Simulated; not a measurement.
# Pressure series in Co2C

The reference is Co₂C (space group Pnnm, No. 58; non-magnetic).

```
CELL_PARAMETERS angstrom
      4.30061     0.00000     0.00000
      0.00000     4.31394     0.00000
      0.00000     0.00000     2.84021
ATOMIC_POSITIONS crystal
  Co 0.35289 0.25613 0.00000
  Co 0.64711 0.74387 0.00000
  Co 0.14711 0.75613 0.50000
  Co 0.85289 0.24387 0.50000
  C  0.00000 0.00000 0.00000
  C  0.50000 0.50000 0.50000
```

Cell and atoms are relaxed at each pressure.

Calculations: PBEsol/PAW, scalar-relativistic without spin-orbit coupling, earlier PAW set.

| case | shortest interatomic distance | density |
|---|---|---|
| base | 1.877 Å | 8.19 g/cm³ |
| pressure −2 GPa | 1.881 Å | 8.13 g/cm³ |
| pressure −1 GPa | 1.879 Å | 8.16 g/cm³ |
| pressure 0.3 GPa | 1.877 Å | 8.19 g/cm³ |
| pressure 0.7 GPa | 1.876 Å | 8.21 g/cm³ |
| pressure 1.5 GPa | … | … |
| pressure 3 GPa | 1.871 Å | 8.27 g/cm³ |
| pressure 5 GPa | 1.867 Å | 8.32 g/cm³ |
| pressure 7.5 GPa | 1.862 Å | 8.39 g/cm³ |
| pressure 10 GPa | 1.858 Å | 8.45 g/cm³ |

Problem. Fill in the withheld entries from the trend.

Solution. 
- pressure 1.5 GPa, shortest interatomic distance: 1.874 Å
- pressure 1.5 GPa, density: 8.23 g/cm³

Load acts through the strain it causes; cell and atoms are relaxed under it. Stability against distortions was not tested. Competing high-pressure phases were not computed. Seeded moments were not kept for the base. All final runs are without spin polarisation.
